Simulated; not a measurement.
# A computed series for ZnS: response to strain

The parent structure is ZnS in the zinc blende structure (space group F-43m, No. 216; a = 5.443 Å). Axes: x, y, z lie along the cube axes.

Strains are applied to the cell and any free atomic positions relax; under biaxial strain the out-of-plane vector relaxes too.

Level of theory: PBE (PAW, spin-orbit coupling left out), earlier PAW set.

Notes on the quantities. pressure: mean of the normal stresses, compression positive.

```tsv
variant	band gap	pressure	electron mass
base	2.01 eV	0.01 GPa	0.17 mₑ (at Γ)
biaxial strain +2.45 %, plane normal [001], relaxed out of plane	1.81 eV	-1.35 GPa	0.16 mₑ (at Γ)
biaxial strain −2.89 %, plane normal [110], relaxed out of plane	2.02 eV	…	–
biaxial strain +0.54 %, plane normal [110], relaxed out of plane	1.95 eV	-0.48 GPa	0.17 mₑ (at Γ)
isotropic strain −2.27 %	2.31 eV	5.59 GPa	…
isotropic strain −1.06 %	2.15 eV	2.39 GPa	0.17 mₑ (at Γ)
uniaxial strain ε_yy = +2.46 %	1.88 eV	-1.61 GPa	0.16 mₑ (at Γ)
uniaxial strain ε_yy = +2.61 %	1.87 eV	-1.70 GPa	0.16 mₑ (at Γ)
uniaxial strain ε_zz = +0.65 %	1.98 eV	-0.44 GPa	0.17 mₑ (at Γ)
tensor shear ε_xy = +0.46 %	1.99 eV	0.01 GPa	0.17 mₑ (at Γ)
```

What belongs in the blanks?


- biaxial strain −2.89 %, plane normal [110], relaxed out of plane, pressure: 2.70 GPa
- isotropic strain −2.27 %, electron mass: 0.18 mₑ (at Γ)

A biaxial case was relaxed in a doubled cell and then solved in the primitive one. Effective masses come from finite differences of ±0.01 Å⁻¹. Stability against distortions was not tested.
